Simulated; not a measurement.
Migration barriers of dopant-vacancy pairs in metallic hosts: PBE bands (plane waves to 420 eV, PAW, climbing-image NEB) beside the CHGNet universal potential on its own band (it has no charge state). Forward barriers of single hops from the lowest site run, static nuclei, no finite-size correction. The rows are a random draw from the bands that converged and passed our checks of state and shape. Saddle orders were checked for a part of the study's bands only and are not shown. Vacancies start on their lattice site; split forms were not set up. Spin-orbit coupling is left out.

```csv
Defect,Route,"Hop (Å), direction in the unit cell","End over start, densest mesh run (eV)",Cell and PBE mesh,CHGNet k-points,PBE (eV)
"Hf-vacancy pair (Hf on Al, Al vacant) in fcc Al, charge 0",Hf changes places with the vacancy (Hf-vacancy distance between ideal sites 2.86 Å throughout),"2.80 along (0.00, 0.49, 0.49)",0.00,"32 sites, 3×3×3 shifted",none,1.20
"Sn-vacancy pair (Sn on Cu, Cu vacant) in fcc Cu, charge 0",Sn changes places with the vacancy (Sn-vacancy distance between ideal sites 2.57 Å throughout),"2.11 along (0.00, 0.41, 0.41)",0.00,"32 sites, 2×2×2 shifted",none,0.34
"Zr-vacancy pair (Zr on Al, Al vacant) in fcc Al, charge 0",Zr changes places with the vacancy (Zr-vacancy distance between ideal sites 2.86 Å throughout),"2.73 along (0.00, 0.48, 0.48)",0.00,"32 sites, 3×3×3 shifted",none,1.08
"Cu-vacancy pair (Cu on Ru, Ru vacant) in hcp Ru, charge 0",a nearby Ru jumps into the vacancy (Cu-vacancy distance between ideal sites 2.66 → 4.68 Å),"2.76 along (1.02, 0.00, 0.00)",0.08,"36 sites, 3×3×3 shifted along c",none,2.20
"Ag-vacancy pair (Ag on W, W vacant) in bcc W, charge 0",Ag changes places with the vacancy (Ag-vacancy distance between ideal sites 2.76 Å throughout),"2.14 along (0.39, 0.39, 0.39)",0.00,"36 sites, 2×2×3 shifted",none,0.56
"Sn-vacancy pair (Sn on W, W vacant) in bcc W, charge 0",Sn changes places with the vacancy (Sn-vacancy distance between ideal sites 2.76 Å throughout),"2.10 along (0.38, 0.38, 0.38)",0.00,"36 sites, 2×2×3 shifted",none,0.45
"Zn-vacancy pair (Zn on Mo, Mo vacant) in bcc Mo, charge 0",Zn changes places with the vacancy (Zn-vacancy distance between ideal sites 2.74 Å throughout),"2.30 along (0.42, 0.42, 0.42)",0.00,"36 sites, 2×2×3 shifted",none,0.34
"Os-vacancy pair (Os on Mo, Mo vacant) in bcc Mo, charge 0",Os changes places with the vacancy (Os-vacancy distance between ideal sites 2.74 Å throughout),"2.76 along (0.50, 0.50, 0.50)",0.00,"36 sites, 2×2×3 shifted",none,1.11
```

Question: What does CHGNet give for each row, and how does it differ from PBE over these rows?

Answer: In the order of the rows: 0.41, 0.25, 0.40, 0.63, 0.33, 0.32, 0.47, 0.72 eV. Against PBE it lies higher in 1 of 8 rows and lower in 7 (differences over 0.07 eV). The mean difference is -0.47 eV (median -0.31) and the mean size 0.50 eV; the largest, -1.57 eV, is in row 4.
